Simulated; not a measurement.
L1₂ (Cu3Au-type) Pd₃Fe, treated with PBE0 (plane waves, PAW).

Settings: plane-wave cutoff 460 eV, 8×8×8 k mesh, Fermi–Dirac smearing 0.05 eV, spin-polarised with parallel moments, scalar-relativistic PAW data made under PBE.

Properties against volume:

| V (Å³/atom) | P (GPa) | moment (μB per cell of 4 atoms) |
|---|---|---|
| 13.738 | 11.00 | 4.51 |
| 14.071 | 5.82 | 4.58 |
| 14.461 | 0.42 | 4.57 |
| 14.823 | -3.71 | 4.34 |
| 15.184 | -7.32 | 4.34 |
